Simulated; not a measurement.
This input is the reference run, BN (space group R3m, No. 160), computed with an electronic-structure code, r2SCAN+rVV10, PAW, cutoff 500 eV, no spin-orbit coupling:

Input:
```yaml
crystal:
  lattice:
    - [1.2501209416, 0.7217576622, 3.2531661008]
    - [-1.2501209416, 0.7217576622, 3.2531661008]
    - [0, -1.4435153244, 3.2531661008]
  atoms:
    - { symbol: B, position: [0.6665219888, 0.6665219888, 0.6665219888] }
    - { symbol: N, position: [0.3334780112, 0.3334780112, 0.3334780112] }
basis: { ecutwfc: 500, ecutrho_ratio: 4, xc_grid: 4, fft_grid_basis: typed }
kpoints: { mp_grid: { grid: [15, 15, 15] } }
hamiltonian:
  xc: r2scan
  dispersion: rvv10
  pseudopotentials: { kind: paw }
scf: { occupations: { method: fermi_dirac, width: 0.05 }, convergence: { dr2_threshold: 0.0000000002 } }
output: { forces: true, stress: true }
checkpoint: { write: state.ck, write_every: 1000 }
```

### Question
Write the input for this change: a single point with HSE06 (PAW, spin-orbit coupling left out), without a dispersion term, at a cutoff of 420 eV, on a 10×10×10 mesh with a smearing of 0.01 eV. Ask for the eigenvalues, also at the reference run's band edges (valence-band maximum at [-0.153448, 0.153448, -0.5], conduction-band minimum at [-0.5, 0, -0.5]) and a few special points of your choice.

### Answer
Input:
```yaml
crystal:
  lattice:
    - [1.2501209416, 0.7217576622, 3.2531661008]
    - [-1.2501209416, 0.7217576622, 3.2531661008]
    - [0, -1.4435153244, 3.2531661008]
  atoms:
    - { symbol: B, position: [0.6665219888, 0.6665219888, 0.6665219888] }
    - { symbol: N, position: [0.3334780112, 0.3334780112, 0.3334780112] }
basis: { ecutwfc: 420, ecutrho_ratio: 4, xc_grid: 2, fft_grid_basis: typed }
kpoints: { mp_grid: { grid: [10, 10, 10] } }
hamiltonian:
  xc: hse06
  dispersion: none
  pseudopotentials: { kind: paw }
scf: { occupations: { method: fermi_dirac, width: 0.01 } }
output: { eigenvalues: true, eigenstates: { kpoints: [[-0.153448, 0.153448, -0.5], [-0.5, 0, -0.5], [0, 0, 0], [0, 0.349741, -0.349741], [-0.349741, 0, -0.650259]] } }
```
This is the input that was run. Only the functional and the dispersion term define the change of level; the numerical settings are one choice among several.

Single points use the geometry relaxed with r2SCAN+rVV10. HSE06 was sampled on its mesh, a few special points and the semilocal edge points, so its gap is an upper bound. Stability against distortions to lower symmetry was not tested. No dispersion term is included in some or all runs, though the crystal is layered or molecular.
